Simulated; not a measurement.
System: C vacancy in 4H silicon carbide (charge state +2). These are PBE, PAW (plane waves to 420 eV) values and carry that method's errors.

Input file:

Input:
```yaml
crystal:
  lattice:
    - [9.28226441, 0.0, 0.0]
    - [-4.64113221, 8.03867678, 0.0]
    - [0.0, 0.0, 10.12928346]
  atoms:
    - { symbol: Si, position: [0.0002748, -0.0006715, 0.4924326] }
    - { symbol: Si, position: [-0.0014103, 0.3332458, 0.4995146] }
    - { symbol: Si, position: [-0.0014423, 0.6645885, 0.4996426] }
    - { symbol: Si, position: [0.3347622, 0.000357, 0.4997723] }
    - { symbol: Si, position: [0.3350471, 0.333638, 0.4994576] }
    - { symbol: Si, position: [0.3325628, 0.6657033, 0.5004965] }
    - { symbol: Si, position: [0.6654816, 0.0003469, 0.4994811] }
    - { symbol: Si, position: [0.6663222, 0.3328046, 0.500587] }
    - { symbol: Si, position: [0.6658508, 0.6649323, 0.4995046] }
    - { symbol: Si, position: [-0.0002213, -0.0004026, 0.9999769] }
    - { symbol: Si, position: [0.0008915, 0.3346755, 1.0012496] }
    - { symbol: Si, position: [0.0007062, 0.6657484, 1.0015499] }
    - { symbol: Si, position: [0.3340165, -0.0011492, 1.001356] }
    - { symbol: Si, position: [0.3341389, 0.334522, 1.0011926] }
    - { symbol: Si, position: [0.3331174, 0.6661659, 1.0007894] }
    - { symbol: Si, position: [0.6645785, -0.0011074, 1.0013369] }
    - { symbol: Si, position: [0.6667484, 0.3335621, 1.0004702] }
    - { symbol: Si, position: [0.6646039, 0.6656123, 1.0012493] }
    - { symbol: Si, position: [0.2301379, 0.1191703, 0.7556523] }
    - { symbol: Si, position: [0.2225023, 0.4453468, 0.7517207] }
    - { symbol: Si, position: [0.2224569, 0.7764435, 0.751871] }
    - { symbol: Si, position: [0.5554901, 0.1118845, 0.7512801] }
    - { symbol: Si, position: [0.5559182, 0.4441362, 0.7511082] }
    - { symbol: Si, position: [0.5532662, 0.7768155, 0.7516009] }
    - { symbol: Si, position: [0.8844141, 0.1138154, 0.7611943] }
    - { symbol: Si, position: [0.8876354, 0.4434955, 0.7512479] }
    - { symbol: Si, position: [0.8874155, 0.7748322, 0.7547167] }
    - { symbol: Si, position: [0.1108631, 0.2220881, 0.2493888] }
    - { symbol: Si, position: [0.1105087, 0.5552511, 0.2507345] }
    - { symbol: Si, position: [0.1109452, 0.8889671, 0.249679] }
    - { symbol: Si, position: [0.4443735, 0.2220075, 0.2504819] }
    - { symbol: Si, position: [0.4436798, 0.5551108, 0.2505933] }
    - { symbol: Si, position: [0.4440053, 0.8883806, 0.2508313] }
    - { symbol: Si, position: [0.7773812, 0.2220946, 0.2505812] }
    - { symbol: Si, position: [0.7772351, 0.5555136, 0.2506032] }
    - { symbol: Si, position: [0.7777177, 0.8887826, 0.249471] }
    - { symbol: C, position: [0.0008076, 0.3335559, 0.6866888] }
    - { symbol: C, position: [0.0009138, 0.6666616, 0.6868002] }
    - { symbol: C, position: [0.3322521, -0.0018868, 0.6869359] }
    - { symbol: C, position: [0.3325946, 0.3338964, 0.6865979] }
    - { symbol: C, position: [0.3325177, 0.6659824, 0.6875158] }
    - { symbol: C, position: [0.6650748, -0.0015539, 0.6866491] }
    - { symbol: C, position: [0.6663386, 0.3332122, 0.6874434] }
    - { symbol: C, position: [0.6654496, 0.667298, 0.6865861] }
    - { symbol: C, position: [-0.0001419, -0.0000692, 0.1863672] }
    - { symbol: C, position: [-0.0004342, 0.3328065, 0.1876797] }
    - { symbol: C, position: [-0.0004265, 0.6669797, 0.1879704] }
    - { symbol: C, position: [0.3328657, -0.0002977, 0.1877764] }
    - { symbol: C, position: [0.3328755, 0.332628, 0.1876409] }
    - { symbol: C, position: [0.3327289, 0.6663259, 0.1875116] }
    - { symbol: C, position: [0.6665716, -0.0002707, 0.1877931] }
    - { symbol: C, position: [0.6665746, 0.3334232, 0.1875188] }
    - { symbol: C, position: [0.6663008, 0.6667754, 0.1877974] }
    - { symbol: C, position: [0.2215583, 0.1104302, 0.9384011] }
    - { symbol: C, position: [0.2221216, 0.4439468, 0.9379294] }
    - { symbol: C, position: [0.2219647, 0.7774793, 0.9380768] }
    - { symbol: C, position: [0.5553747, 0.1110422, 0.9377013] }
    - { symbol: C, position: [0.5554012, 0.4444225, 0.9373094] }
    - { symbol: C, position: [0.5552483, 0.7776727, 0.9378401] }
    - { symbol: C, position: [0.8886777, 0.1104836, 0.9385624] }
    - { symbol: C, position: [0.8891683, 0.4443283, 0.9376382] }
    - { symbol: C, position: [0.8888724, 0.7777897, 0.9385453] }
    - { symbol: C, position: [0.1118793, 0.2233482, 0.4382565] }
    - { symbol: C, position: [0.1103553, 0.5549044, 0.4377093] }
    - { symbol: C, position: [0.1114789, 0.8877659, 0.4384095] }
    - { symbol: C, position: [0.4444778, 0.2216778, 0.4375504] }
    - { symbol: C, position: [0.4443246, 0.5552672, 0.4375664] }
    - { symbol: C, position: [0.4437911, 0.8878956, 0.437765] }
    - { symbol: C, position: [0.7771746, 0.2217659, 0.4376253] }
    - { symbol: C, position: [0.7771371, 0.5548903, 0.4377151] }
    - { symbol: C, position: [0.77652, 0.8881497, 0.4382461] }
  symmetry: { detect: false }
basis:
  ecutwfc: 420
  ecutrho_ratio: 4
  xc_grid: 2
kpoints:
  mp_grid: { grid: [1, 1, 1] }
hamiltonian:
  xc: pbe
  dispersion: none
  pseudopotentials: { kind: paw }
total_charge: 2
scf:
  occupations: { method: fermi_dirac, width: 0.01 }
  n_extra_bands: 15
  lower_state_search: "off"
relax:
  f_tol: 0.025
  max_steps: 70
  adjacent_minimum: "off"
  escape_saddle: false
output:
  forces: true
```

Output (shortened: later set-up and iteration lines, positions, band rows, forces cut):

```
Relaxation: its limit of steps is 70 (relax.max_steps)
WARN dft: RAYON_NUM_THREADS=4 ignored (pool sized by the plan → 4); use --threads N
Pseudopotentials: kind: paw
Pseudopotential: Si, paw, valence charge 4
Pseudopotential: C, paw, valence charge 4
Functional definition: PBE
Crystal: 71 atoms, lattice volume = 755.818 Å³
Basis set: ecut = 420 eV, 14769 PW (Γ), exchange–correlation on 128×128×144 points (8 copies of the dense FFT grid, shifted against one another)
Bands: 156, of which v1, the nominal top of the filled ones, is band 141 counted from 1 (140 counted from 0)
Symmetry: 1 space group operations
k-points: 1
Initial density: superposition of atomic densities (neutral atoms scaled as one to the charged cell's electrons …
Initial wavefunctions: pseudopotential atomic-orbital guess
Eigensolver: davidson (1 slots, one band per worker (no LLC map))
Functional: x = pbe(κ = 0.804, μ = 0.2195149727645171), c = pbe(β = 0.06672455060314922)
SCF iter   1: F=—  HF=-31696.968828 eV  |F-HF|=—  |Δ(HF+E_count)|=         —  Δρ=1.07e-2  dr2=3.00e0  ethr=1.77e-3  ⟨swp⟩=7.0  Hψ=802  notcnv=0
all-band conjugate gradients solve this SCF's bands
preconditioner: auto → Resta (q_TF=auto, 2.315 Å⁻¹)
SCF iter   2: F=—  HF=-31696.396656 eV  |F-HF|=—  |Δ(HF+E_count)|=   5.72e-1  Δρ=4.87e-3  dr2=6.84e-1  ethr=1.07e-3  ⟨swp⟩=3.0  Hψ=215  notcnv=0  defer=6
SCF iter   3: F=—  HF=-31696.237031 eV  |F-HF|=—  |Δ(HF+E_count)|=   1.60e-1  Δρ=1.52e-3  dr2=3.18e-2  ethr=2.43e-4  ⟨swp⟩=5.0  Hψ=277  notcnv=0  defer=6
SCF iter   4: F=—  HF=-31696.228907 eV  |F-HF|=—  |Δ(HF+E_count)|=   8.12e-3  Δρ=5.15e-4  dr2=2.27e-3  ethr=1.13e-5  ⟨swp⟩=3.0  Hψ=309  notcnv=0  defer=7
SCF iter   5: F=—  HF=-31696.229400 eV  |F-HF|=—  |Δ(HF+E_count)|=   4.93e-4  Δρ=1.43e-4  dr2=2.12e-4  ethr=8.03e-7  ⟨swp⟩=2.0  Hψ=291  notcnv=0  defer=7
SCF iter   6: F=—  HF=-31696.229381 eV  |F-HF|=—  |Δ(HF+E_count)|=   1.86e-5  Δρ=4.61e-5  dr2=1.65e-5  ethr=7.53e-8  ⟨swp⟩=2.0  Hψ=278  notcnv=0  defer=7
SCF iter   7: F=-31696.229385 eV  HF=-31696.229385 eV  |F-HF|=1.32e-7  |Δ(HF+E_count)|=   3.88e-6  Δρ=8.25e-6  dr2=8.75e-7  ethr=5.54e-9  ⟨swp⟩=4.0  Hψ=547  notcnv=0
SCF 1 converged in 7 iterations: F = -31696.229385 eV  dr2 = 8.75e-7
relax step   1: F+E_penalty+E_count = -31696.22938483 eV  Δ(F+E_penalty+E_count) = +0.000e0 eV  Δτ_max = 0.0000 Å  (7 SCF iters, dr2 threshold 1.56e-5 eV, accepted)
density extrapolation: transplant  |δρ|_rms = 7.747e-2 e/Å³  SAD shift = 7.240e-3 e/Å³
SCF 2 converged in 5 iterations: F = -31696.491811 eV  dr2 = 5.13e-6
relax step   2: F+E_penalty+E_count = -31696.49181145 eV  Δ(F+E_penalty+E_count) = -2.624e-1 eV  Δτ_max = 0.0874 Å  (5 SCF iters, dr2 threshold 1.00e-4 eV, accepted)
density extrapolation: transplant  |δρ|_rms = 7.767e-2 e/Å³  SAD shift = 5.759e-3 e/Å³
SCF 3 converged in 4 iterations: F = -31696.598938 eV  dr2 = 3.67e-5
relax step   3: F+E_penalty+E_count = -31696.59893810 eV  Δ(F+E_penalty+E_count) = -1.071e-1 eV  Δτ_max = 0.0373 Å  (4 SCF iters, dr2 threshold 7.37e-5 eV, accepted)
density extrapolation: transplant  |δρ|_rms = 7.769e-2 e/Å³  SAD shift = 2.153e-3 e/Å³
SCF 4 converged in 4 iterations: F = -31696.610438 eV  dr2 = 3.31e-6
relax step   4: F+E_penalty+E_count = -31696.61043782 eV  Δ(F+E_penalty+E_count) = -1.150e-2 eV  Δτ_max = 0.0232 Å  (4 SCF iters, dr2 threshold 3.96e-6 eV, accepted)
density extrapolation: transplant  |δρ|_rms = 7.771e-2 e/Å³  SAD shift = 4.916e-4 e/Å³
SCF 5 converged in 5 iterations: F = -31696.610902 eV  dr2 = 1.39e-8
relax step   5: F+E_penalty+E_count = -31696.61090167 eV  Δ(F+E_penalty+E_count) = -4.639e-4 eV  Δτ_max = 0.0115 Å  (5 SCF iters, accepted)
SCF converged after 5 iterations
Stability not checked (too_few_readings)
Free energy (F): -31696.610902 eV
Harris-Foulkes:  -31696.610902 eV  (|F-HF|=5.65e-9)
Internal energy: -31696.610902 eV  (E = F + TS)
E sigma→0 (E₀):  -31696.610902 eV
Fermi energy:    10.284643 eV
--- Per-component energies (eV) ---
  E_band       = 955.041480
  E_kinetic    = 4753.314479
  E_local      = -3958.123955  (includes V_loc(G=0)·N_el)
  E_nonlocal   = 1818.843348
  E_hartree    = 1249.389140
  E_xc         = -3715.637410
  E_vxc        = -3833.234381  (∫ρ·V_xc dr)
  E_paw        = -21934.660039  (= ΣΔE_a)
  E_vpaw       = -324.537579  (= ΣTr[D̂ρ^β])
  E_aug_tail   = 0.000437  (compensation charges beyond the density's cutoff)
  E_ewald      = -9909.736902
  E_smearing   = -0.000000  (= −TS)
  E_closure    = -0.000000  (closes the sum)
  E_deformation_potential = 35.300053  (in the stress; not in F)
  Σ components = -31696.610902   (vs F -31696.610902, Δ=0.00e0)
  [band-id]    e_kinetic+e_local+e_nonlocal+2·e_hartree+e_vxc+e_vpaw+e_augmentation_tail = 955.040628   (vs E_band 955.041480, Δ=-8.51e-4)
--- Band table ---
  band table: none
--- Relaxed structure (5 steps of the walk, 5 accepted, 0 SCFs on fresh bases) ---
```
